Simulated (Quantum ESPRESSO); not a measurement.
Worked example: zone-centre phonon calculation of NbH₂ (P1, 3 atoms in the cell) in Quantum ESPRESSO.

Computed with LDA (PZ), GBRV 1.5 ultrasoft (LDA) pseudopotentials (plane waves; Quantum ESPRESSO).

```
CELL_PARAMETERS angstrom
      0.00000     2.28456     2.28456
      2.28456     0.00000     2.28456
      2.28456     2.28456     0.00000
ATOMIC_POSITIONS crystal
  Nb 0.93737 0.02377 0.00512
  H  0.26827 0.26659 0.21181
  H  0.79436 0.70965 0.78307
```

Reference input (self-consistent single point, DFT, PBEsol, plane waves, GBRV 1.5 ultrasoft (PBESOL) pseudopotentials): ecutwfc = 40 Ry; ecutrho = 320 Ry; occupations = smearing; smearing = gauss; degauss = 0.0073499 Ry; potentials = {Nb: nb_pbesol_v1.uspp.F.UPF, H: h_pbesol_v1.4.uspp.F.UPF}; K_POINTS = automatic 12 12 12 0 0 0; conv_thr = 1e-11 Ry; mixing_beta = 0.4. This run's input differs from it in these lines:

```diff
@@ -23,4 +23,4 @@
 ATOMIC_SPECIES
-Nb    92.9064  nb_pbesol_v1.uspp.F.UPF
-H      1.0080  h_pbesol_v1.4.uspp.F.UPF
+Nb    92.9064  nb_lda_v1.uspp.F.UPF
+H      1.0080  h_lda_v1.4.uspp.F.UPF
 ATOMIC_POSITIONS crystal
@@ -30,3 +30,3 @@
 K_POINTS automatic
-12 12 12  0 0 0
+7 7 7  0 0 0
 CELL_PARAMETERS angstrom
```

Step 2 (ph.x):

```fortran
phonons at the zone centre
&inputph
   prefix = 'nbh2'
   outdir = './out'
   tr2_ph = 1.0d-14
   fildyn = 'dyn.G'
/
0.0 0.0 0.0
```

Step 3 (dynmat.x):

```fortran
&input
   fildyn = 'dyn.G'
   asr = 'simple'
/
```

The program printed (abridged):

Output of step 1:

```
     Self-consistent Calculation

     iteration #  1     ecut=    40.00 Ry     beta= 0.40

     total energy              =    -120.41877892 Ry
     estimated scf accuracy    <       0.25313226 Ry

     iteration #  2     ecut=    40.00 Ry     beta= 0.40

     total energy              =    -120.43344659 Ry
     estimated scf accuracy    <       0.02207123 Ry

     iteration #  3     ecut=    40.00 Ry     beta= 0.40

     total energy              =    -120.43714235 Ry
     estimated scf accuracy    <       0.00127176 Ry

   [... 5 blocks of this kind left out ...]

     iteration #  9     ecut=    40.00 Ry     beta= 0.40

     total energy              =    -120.43739787 Ry
     estimated scf accuracy    <          8.1E-10 Ry

     iteration # 10     ecut=    40.00 Ry     beta= 0.40
     End of self-consistent calculation

     Number of k-points >= 100: set verbosity='high' to print the bands.

     the Fermi energy is    14.9720 ev

!    total energy              =    -120.43739787 Ry
     estimated scf accuracy    <          7.1E-12 Ry
     smearing contrib. (-TS)   =      -0.00047774 Ry
     internal energy E=F+TS    =    -120.43692013 Ry

     convergence has been achieved in  10 iterations

     Forces acting on atoms (cartesian axes, Ry/au):

     atom    1 type  1   force =    -0.03190720    0.07822694    0.04376464
     atom    2 type  2   force =     0.03312207   -0.02847006   -0.03879113
     atom    3 type  2   force =    -0.00121488   -0.04975687   -0.00497351

     Total force =     0.122340     Total SCF correction =     0.000001

          total   stress  (Ry/bohr**3)                   (kbar)     P=      -37.54
  -0.00015751  -0.00031480   0.00025390          -23.17      -46.31       37.35
  -0.00031480  -0.00038802   0.00029234          -46.31      -57.08       43.01
   0.00025390   0.00029234  -0.00022005           37.35       43.01      -32.37

   JOB DONE.
```

Output of step 2:

```
     Reading xml data from directory:

     ./out/nbh2.save/

     G-vector sticks info
     --------------------
     sticks:   dense  smooth     PW     G-vecs:    dense   smooth      PW
     Sum         823     421    127                15593     5577     965

     Reading collected, re-writing distributed wavefunctions in ./out/

     Number and degeneracy of irreps per q-point
       N         xq(1)         xq(2)         xq(3)   N irreps
       1   0.000000000   0.000000000   0.000000000       9
     No degeneracy

     Calculation of q =    0.0000000   0.0000000   0.0000000

     phonons at the zone centre

     bravais-lattice index     =            0
     lattice parameter (alat)  =       6.1054  a.u.
     unit-cell volume          =     160.9290 (a.u.)^3
   [... lines left out ...]
     Representation     1      1 modes -  To be done

     Representation     2      1 modes -  To be done

     Representation     3      1 modes -  To be done

     Representation     4      1 modes -  To be done

     Representation     5      1 modes -  To be done

     Representation     6      1 modes -  To be done

     Representation     7      1 modes -  To be done

     Representation     8      1 modes -  To be done

     Representation     9      1 modes -  To be done

     Alpha used in Ewald sum =   2.8000
     Representation #   1 mode #   1

     Self-consistent Calculation

      iter #   1   av.it.:   7.4
      thresh= 1.000E-02 alpha_mix =  0.700 |ddv_scf|^2 =  2.029E-05

      iter #   2   av.it.:  11.7
      thresh= 4.504E-04 alpha_mix =  0.700 |ddv_scf|^2 =  9.515E-07

   [... 5 blocks of this kind left out ...]

      iter #   8   av.it.:  12.5
      thresh= 1.064E-08 alpha_mix =  0.700 |ddv_scf|^2 =  3.057E-17
     End of self-consistent calculation

     Convergence has been achieved

     Representation #   2 mode #   2

     Self-consistent Calculation

      iter #   1   av.it.:   7.4
      thresh= 1.000E-02 alpha_mix =  0.700 |ddv_scf|^2 =  2.016E-05

      iter #   2   av.it.:  11.6
      thresh= 4.490E-04 alpha_mix =  0.700 |ddv_scf|^2 =  9.273E-07

   [... 4 blocks of this kind left out ...]

      iter #   7   av.it.:  12.7
      thresh= 3.263E-08 alpha_mix =  0.700 |ddv_scf|^2 =  3.252E-15

     End of self-consistent calculation

     Convergence has been achieved

   [... 6 blocks of this kind left out ...]

     Representation #   9 mode #   9

     Self-consistent Calculation

      iter #   1   av.it.:   4.6
      thresh= 1.000E-02 alpha_mix =  0.700 |ddv_scf|^2 =  1.450E-07

      iter #   2   av.it.:  12.0
   [... lines left out ...]
     freq (   2-   2) =         -7.2  [cm-1]   --> A               I+R
     freq (   3-   3) =         -4.3  [cm-1]   --> A               I+R
     freq (   4-   4) =        435.4  [cm-1]   --> A               I+R
     freq (   5-   5) =        711.7  [cm-1]   --> A               I+R
     freq (   6-   6) =        897.8  [cm-1]   --> A               I+R
     freq (   7-   7) =       1096.7  [cm-1]   --> A               I+R
     freq (   8-   8) =       1797.5  [cm-1]   --> A               I+R
     freq (   9-   9) =       1835.1  [cm-1]   --> A               I+R
   JOB DONE.
```

Output of step 3:

```
     diagonalizing the dynamical matrix ...

 q =      0.00000000     0.00000000     0.00000000
 **************************************************************************
     freq (    1) =      -0.001934 [THz] =      -0.064510 [cm-1]
 (  0.089130   0.000000    -0.489975   0.000000     0.292096   0.000000   )
 (  0.089141   0.000000    -0.489972   0.000000     0.292073   0.000000   )
 (  0.088567   0.000000    -0.489737   0.000000     0.292657   0.000000   )
     freq (    2) =      -0.000784 [THz] =      -0.026157 [cm-1]
 ( -0.360419   0.000000     0.180779   0.000000     0.413210   0.000000   )
 ( -0.360391   0.000000     0.180761   0.000000     0.413264   0.000000   )
 ( -0.360414   0.000000     0.180892   0.000000     0.413173   0.000000   )
     freq (    3) =      -0.000114 [THz] =      -0.003816 [cm-1]
 (  0.442135   0.000000     0.246134   0.000000     0.277966   0.000000   )
 (  0.442148   0.000000     0.246141   0.000000     0.277952   0.000000   )
 (  0.442139   0.000000     0.246135   0.000000     0.277962   0.000000   )
     freq (    4) =      13.060479 [THz] =     435.650675 [cm-1]
 (  0.007453   0.000000    -0.002781   0.0
     Polarizability (A^3 units)
     multiply by 1.000000 for Clausius-Mossotti correction
         0.000000    0.000000    0.000000
         0.000000    0.000000    0.000000
         0.000000    0.000000    0.000000

     IR activities are in (D/A)^2/amu units

# mode   [cm-1]    [THz]      IR
    1     -0.06   -0.0019    0.0000
    2     -0.03   -0.0008    0.0000
    3     -0.00   -0.0001    0.0000
   [... 6 lines left out ...]

   JOB DONE.
 -0.058000   0.000000    -0.034118   0.000000     0.063835   0.000000   )
 (  0.169846   0.000000     0.954595   0.000000    -0.226258   0.000000   )
     freq (    8) =      53.876232 [THz] =    1797.117671 [cm-1]
 ( -0.007524   0.000000     0.006474   0.000000     0.004034   0.000000   )
 (  0.558288   0.000000    -0.647385   0.000000    -0.485181   0.000000   )
 (  0.135202   0.000000     0.050707   0.000000     0.113318   0.000000   )
     freq (    9) =      55.011495 [THz] =    1834.985956 [cm-1]
 ( -0.006077   0.000000    -0.001628   0.000000    -0.007992   0.000000   )
 ( -0.136715   0.000000     0.118065   0.000000     0.044822   0.000000   )
 (  0.696848   0.000000     0.031986   0.000000     0.691836   0.000000   )
 **************************************************************************
```

The run converged in 10 iterations. 

Summary of the result:
Free energy E − TS: -1638.6343 eV
Fermi level (on the code's own zero): 14.97 eV
Pressure: -3.75 GPa
Largest force (vector length): 2.446 eV/Å
Zone-centre frequencies (cm⁻¹; negative means imaginary): 0, 0, 0, 436, 712, 898, 1096, 1797, 1835

The starting cell comes from a database of computed structures (which also holds hypothetical and non-ambient phases and stackings), without a prior relaxation at this level. Its atoms were displaced at random from the sites of space group no. 225. Spin polarisation is off. With forces of up to 2.4 eV/Å the structure is no stationary point, so the frequencies describe the local curvature at these displaced positions and are not the phonons of equilibrium NbH₂. The pressure of about -4 GPa also belongs to the displaced atoms.
